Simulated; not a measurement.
Consider the following.

```
CELL_PARAMETERS angstrom
      3.96168     0.00000     0.00000
      0.00000     2.84223     2.85147
      0.00000    -2.84223     2.85147
ATOMIC_POSITIONS crystal
  K  0.50000 0.51262 0.51262
  Nb 0.00000 0.00013 0.00013
  O  0.00000 0.53308 0.02876
  O  0.00000 0.02876 0.53308
  O  0.50000 0.03342 0.03342
```

Method: PBEsol with spin-orbit coupling, rigid bands (plane waves, PAW). Geometry: cell and atoms relaxed with PBEsol.

### Question
What conductivity effective mass do dilute holes have at 300 K?

### Answer
1.27 (x), 2.6 (y), 2.4 (z) mₑ.

### Question
What conductivity effective mass do dilute electrons have at 300 K?

### Answer
0.34 (x), 0.91 (y), 0.68 (z) mₑ.

### Question
And the band gap?

### Answer
1.95 eV at this level; semilocal functionals usually fall short of the measured gap.

Rigid bands, one relaxation time for all states, no polarons.

Formula and space group known from diffraction (Crystallography Open Database), not checked to be the room-temperature form: KNbO3 (Amm2).
